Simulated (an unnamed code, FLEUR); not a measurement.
A FLEUR input for a self-consistent single point of Ti₃Nb (Amm2, 4 atoms in the cell) (DFT, LDA (Vosko-Wilk-Nusair), all-electron FLAPW (FLEUR), scalar-relativistic valence):

Input of the input generator:

```
Ti3Nb FLAPW
&input film=f /
17.0963333522 0.0000000000 0.0000000000
0.0000000000 3.0349096048 4.5549864022
0.0000000000 -3.0349096048 4.5549864022
1.0
1.0 1.0 1.0

4
22 0.0000000000 0.1826700000 0.1826700000
22 0.2484500000 0.7913400000 0.7913400000
22 0.7515500000 0.7913400000 0.7913400000
41 0.5000000000 0.2346400000 0.2346400000

&comp jspins=1 /
&exco xctyp='vwn' /
&kpt div1=3 div2=10 div3=10 gamma=t /
&end /
```

```xml
<?xml version="1.0" encoding="UTF-8" standalone="no"?>
<fleurInput fleurInputVersion="0.39">
   <comment>
      Ti3Nb FLAPW                                                                                         
   </comment>
   <calculationSetup>
      <cutoffs Kmax="4.1" Gmax="16.4" GmaxXC="16.4" numbands="0"/>
      <scfLoop itmax="100" minDistance="0.00001" maxIterBroyd="40" imix="Anderson" alpha="0.05" precondParam="0.0" spinf="2.0"/>
      <coreElectrons ctail="T" frcor="F" kcrel="0" coretail_lmax="0"/>
      <xcFunctional name="vwn" relativisticCorrections="F"/>
      <magnetism jspins="1"/>
      <soc l_soc="F" theta="0.0" phi="0.0" spav="F"/>
      <expertModes spex="0" secvar="F"/>
      <geometryOptimization l_f="T" forcealpha="1.0" forcemix="BFGS" epsdisp="0.00001" epsforce="0.00001"/>
      <ldaU l_linMix="F" mixParam="0.05" spinf="1.0"/>
   </calculationSetup>
   <cell>
      <bzIntegration valenceElectrons="49.0" mode="hist" fermiSmearingEnergy="0.00367493">
         <kPointListSelection listName="default-1"/>
         <!-- k-points included here -->
         <xi:include xmlns:xi="http://www.w3.org/2001/XInclude" href="kpts.xml"> </xi:include>
      </bzIntegration>
      <!-- symmetry operations included here -->
      <xi:include xmlns:xi="http://www.w3.org/2001/XInclude" href="sym.xml"> </xi:include>
      <bulkLattice scale="1.0">
         <bravaisMatrix>
            <row-1>   17.0963333521999985     0.0000000000000000     0.0000000000000000</row-1>
            <row-2>    0.0000000000000000     3.0349096048000002     4.5549864022000000</row-2>
            <row-3>    0.0000000000000000    -3.0349096048000002     4.5549864022000000</row-3>
         </bravaisMatrix>
      </bulkLattice>
   </cell>
   <atomSpecies>
      <species name="Titanium (Ti)" element="Ti" atomicNumber="22">
         <mtSphere radius="2.47" gridPoints="853" logIncrement="0.014"/>
         <atomicCutoffs lmax="10" lnonsphr="8"/>
         <electronConfig flipSpins="F">
            <coreConfig>(1s1/2) (2s1/2) (2p1/2) (2p3/2)</coreConfig>
            <valenceConfig>(3s1/2) (3p1/2) (3p3/2) (4s1/2) (3d3/2) (3d5/2)</valenceConfig>
            <stateOccupation state="(3d3/2)" spinUp="0.4" spinDown="0.4"/>
            <stateOccupation state="(3d5/2)" spinUp="0.6" spinDown="0.6"/>
         </electronConfig>
         <energyParameters s="4" p="4" d="3" f="4"/>
         <lo type="SCLO" l="0" n="3" eDeriv="0"/>
         <lo type="SCLO" l="1" n="3" eDeriv="0"/>
      </species>
      <species name="Niobium (Nb)" element="Nb" atomicNumber="41">
         <mtSphere radius="2.47" gridPoints="853" logIncrement="0.015"/>
         <atomicCutoffs lmax="10" lnonsphr="8"/>
         <electronConfig flipSpins="F">
            <coreConfig>(1s1/2) (2s1/2) (2p1/2) (2p3/2) (3s1/2) (3p1/2) (3p3/2) (3d3/2) (3d5/2)</coreConfig>
            <valenceConfig>(4s1/2) (4p1/2) (4p3/2) (5s1/2) (4d3/2) (4d5/2)</valenceConfig>
            <stateOccupation state="(5s1/2)" spinUp="0.5" spinDown="0.5"/>
            <stateOccupation state="(4d3/2)" spinUp="0.8" spinDown="0.8"/>
            <stateOccupation state="(4d5/2)" spinUp="1.2" spinDown="1.2"/>
         </electronConfig>
         <energyParameters s="5" p="5" d="4" f="4"/>
         <lo type="SCLO" l="0" n="4" eDeriv="0"/>
         <lo type="SCLO" l="1" n="4" eDeriv="0"/>
      </species>
   </atomSpecies>
   <atomGroups>
      <atomGroup species="Titanium (Ti)">
         <relPos label="                   1">.0000000000 .1826700000 .1826700000</relPos>
         <force calculate="T" relaxXYZ="TTT"/>
      </atomGroup>
      <atomGroup species="Titanium (Ti)">
         <relPos label="                   2">.2484500000 -.2086600000 -.2086600000</relPos>
         <relPos label="                   3">-.2484500000 -.2086600000 -.2086600000</relPos>
         <force calculate="T" relaxXYZ="TTT"/>
      </atomGroup>
      <atomGroup species="Niobium (Nb)">
         <relPos label="                   4">1.000/2.000 .2346400000 .2346400000</relPos>
         <force calculate="T" relaxXYZ="TTT"/>
      </atomGroup>
   </atomGroups>
   <output dos="F" band="F" slice="F">
      <checks vchk="F" cdinf="F"/>
      <bandDOS minEnergy="-.5*Htr" maxEnergy="0.5*Htr" sigma="0.015" storeEVData="T"/>
      <vacuumDOS vacdos="F" integ="F" star="F" nstars="0" locx1="0.0" locy1="0.0" locx2="0.0" locy2="0.0" nstm="0" tworkf="0.0"/>
      <unfoldingBand unfoldBand="F" supercellX="1" supercellY="1" supercellZ="1"/>
      <plotting iplot="0" polar="F">
         <plot TwoD="T" vec1="  1.0  0.0  0.0" vec2="  0.0  1.0  0.0" vec3="  0.0  0.0  1.0" zero="  0.0  0.0  0.0" file="plot"/>
      </plotting>
      <chargeDensitySlicing numkpt="0" minEigenval="0.0" maxEigenval="0.0" nnne="0" pallst="F"/>
      <specialOutput eonly="F"/>
      <magneticCircularDichroism mcd="F" energyLo="-10.0" energyUp="0.0"/>
   </output>
  <!-- We include the file relax.xml here to enable relaxations (see documentation) -->
  <xi:include xmlns:xi="http://www.w3.org/2001/XInclude" href="relax.xml"> <xi:fallback/> </xi:include>
</fleurInput>
```

Q: Give the unnamed-code input for the same structure, mesh, smearing and functional.

A: One input that does it (others would too):

Unnamed-code input:
```yaml
crystal:
  lattice:
    - [9.046990, 0.000000, 0.000000]
    - [0.000000, 1.606005, 2.410395]
    - [0.000000, -1.606005, 2.410395]
  atoms:
    - { symbol: Ti, position: [0.000000, 0.182670, 0.182670] }
    - { symbol: Ti, position: [0.248450, 0.791340, 0.791340] }
    - { symbol: Ti, position: [0.751550, 0.791340, 0.791340] }
    - { symbol: Nb, position: [0.500000, 0.234640, 0.234640] }
kpoints:
  mp_grid:
    grid: [3, 10, 10]
hamiltonian:
  xc: lda
  pseudopotentials:
    paw: { folder: ./paw }
    kind: paw
scf:
  occupations:
    method: fermi_dirac
    width: 0.1 eV
output:
  forces: true
  eigenvalues: true
  stress: true
```

Basis settings and potentials, where a program has them, do not carry over. This input uses DFT, LDA (PW92), plane waves, PAW files made with PBE. LDA parametrisations can differ slightly between programs.

The starting cell comes from a database of computed structures (which also holds hypothetical and non-ambient phases and stackings), without a prior relaxation at this level.
